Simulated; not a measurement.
The reference is GeSe in the GeS type structure (space group Pnma, No. 62; a = 10.520 Å, b = 3.824 Å, c = 4.142 Å; layered, stacked along the Cartesian x axis).

Computed with Kohn–Sham DFT with the PBEsol-D3(BJ) functional, run with PAW and 420 eV plane waves, scalar-relativistic without spin-orbit coupling, earlier PAW set.

Before the change:

The pressure is 0.00 GPa.

Perturbation: the cell is scaled by 1.0409 in all directions, atoms relaxed at fixed cell.

### Question
What does the calculation give for the pressure after the change?

### Answer
The pressure (mean of the normal stresses, compression positive) goes from zero to -2.87 GPa.

### Question
How does this affect the largest internal atomic displacement?

### Answer
The largest internal atomic displacement amounts to 0.115 Å.

The scaled cell carries an imposed strain; the reference cell is relaxed. Stability against distortions was not tested. The D3 term's C6 switches between coordination references near this geometry, which can add small steps to energies.
